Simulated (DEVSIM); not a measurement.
Device: TiN/Ta2O5/SiO2/p-Si capacitor, at 300 K.

Layer 1 from the left is Ta2O5, thickness (nm) 2.20. Layer 2 from the left is SiO2, thickness (nm) 0.640. Layer 3 from the left is Si, thickness (nm) 15000, Na (cm⁻³) 1.5e15.

Metal gate on the left, work function 4.7 eV. Fixed charge at the semiconductor interface 3.9e10 cm⁻² (in units of +e); no interface traps.

The device is made up for the run: typed textbook-type constants, with dimensions and the other settings drawn at random. Values at 300 K.

Ta2O5: gap (eV) 4.4, affinity (eV) 3.3, permittivity 24. SiO2: gap (eV) 9, affinity (eV) 0.9, permittivity 3.9. Si: gap (eV) 1.124, affinity (eV) 4.05, permittivity 11.7, Nc (cm⁻³) 2.86e19, Nv (cm⁻³) 3.1e19.

Model (solved in DEVSIM): 1D Poisson equation in equilibrium, Boltzmann statistics, complete ionisation; no quantum confinement or tunnelling. Metal contacts follow the ideal Schottky-Mott rule: no Fermi-level pinning, no interface dipoles.

Task: What does the simulation give for the minimum of the low-frequency capacitance, the threshold voltage (band bending 2φF), the flat-band voltage?

Result: minimum of the low-frequency capacitance 0.0162 μF/cm²; threshold voltage (band bending 2φF) 0.40 V; flat-band voltage -0.22 V.
